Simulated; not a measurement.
Some atoms of an NVE trajectory of Al3Sc (Cu3Au type, fully ordered), cell Sc8Al24, started from the crystal [in the run: it stayed crystalline; mean temperature 1210 K (target 1190 K); density 2.86 g/cm³, volume +6 % from the start crystal's]; time step 2.0 fs, velocity Verlet. Calculation: PBE (plane waves, PAW). On the run's last frame a denser k-mesh moved the forces by 0.041 eV/Å rms, the static pressure by 0.08 GPa and the free energy by 7 meV/atom, which is about how far such values are converged.

```tsv
atom	mass (u)	x y z (Å)	v (Å/fs)	F (eV/Å)
Al3	26.982	1.87158 1.23986 -0.12942	-0.000277 0.000363 -0.007923	0.8171 0.5801 2.0018
Al5	26.982	-0.23704 1.24809 6.72323	0.011180 0.000961 0.000939	0.2256 0.0157 -0.6325
Al7	26.982	2.19633 1.21324 4.49207	0.007545 0.002972 0.000700	-1.1238 0.1792 0.3264
Al9	26.982	-0.24602 5.14453 2.49236	-0.006833 0.002655 0.008664	-0.6003 1.9149 0.1116
Al13	26.982	-0.23825 5.66778 6.63970	0.001797 0.001970 0.005565	0.9559 -0.9140 -0.5306
Al14	26.982	1.85680 3.35061 6.64307	-0.003612 0.001559 0.006292	0.4293 0.6257 -0.1575
Sc28	44.956	3.93526 3.39527 0.36257	-0.006350 -0.002521 -0.001446	0.3245 -0.0825 -0.2120
Al31	26.982	6.08662 5.01130 4.66889	-0.005700 0.000043 0.003229	0.7863 1.6037 -0.7095
```

**Question.** Give their positions one step later.

**Answer.** x' = x + vΔt + FΔt²/(2m), with 1 eV/(Å·u) = 0.0096485 Å/fs².
```
atom              x' y' z' (Å)
----  ------------------------
Al3   1.87161 1.24100 -0.14383
Al5   -0.21452 1.25002 6.72466
Al7    2.21062 1.21931 4.49370
Al9   -0.26011 5.15121 2.50977
Al13  -0.23397 5.67106 6.65045
Al14   1.84988 3.35417 6.65555
Sc28   3.92270 3.39019 0.35959
Al31   6.07578 5.01253 4.67484
```
